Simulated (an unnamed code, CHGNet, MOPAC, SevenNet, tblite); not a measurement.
Ladder of methods for the lattice constant a of antifluorite K2S

Reference value: 7.391 Å (measured, temperature not stated, no zero-point or thermal correction; as tabulated in Syrotyuk et al. (2015), arXiv:1510.06546).

Question: What do IPEA1-xTB, PM7 semi-empirical Hartree-Fock (MOPAC), CHGNet 0.3.0, SevenNet-l3i5, LDA, PBE, PBEsol, HSE06, PBE0 give, and how far is each from the reference?

Answer: 
```
level (code)                             value (Å)  difference (%)
---------------------------------------  ---------  --------------
IPEA1-xTB (tblite)                           7.651           +3.52
PM7 semi-empirical Hartree-Fock (MOPAC)      7.280           -1.50
CHGNet 0.3.0                                 7.468           +1.04
SevenNet-l3i5                                7.459           +0.92
LDA (unnamed code)                                 7.190           -2.72
PBE (unnamed code)                                 7.463           +0.97
PBEsol (unnamed code)                              7.337           -0.73
HSE06 (unnamed code)                               7.422           +0.42
PBE0 (unnamed code)                                7.418           +0.37
```

Leaving aside IPEA1-xTB (doubt noted below): The reference's temperature isn't stated, so close values are not ranked against it. Off by more than 1.25 %, or 1.75 % on the side where a correction would as a rule narrow the miss (bounds picked here): LDA (-2.72 %).

The measured value isn't corrected to a static lattice, so vibrations enter the comparison. A static lattice is as a rule a little smaller than the measured one.  IPEA1-xTB: this parameter set was refitted to ionisation energies, not structures. The run wrongly makes K2S, an insulator, a metal with no gap, and its pressure still changes with the size of the supercell, so its lattice constant is rough. IPEA1-xTB, PM7 semi-empirical Hartree-Fock (MOPAC): the run uses a supercell at the zone centre in place of a k mesh. PM7 semi-empirical Hartree-Fock (MOPAC): the method was fitted mainly to molecules. Cutoffs and k meshes differ between the levels. The unnamed code's density-functional and Hartree–Fock values are scalar-relativistic unless marked +SOC, with PAW data made under PBE.

Machine-learned potentials (CHGNet 0.3.0, SevenNet-l3i5) are trained on DFT data: a solid inside that data is no test of them.

Differences are worked out from the printed values.

The unnamed code is an electronic-structure program.
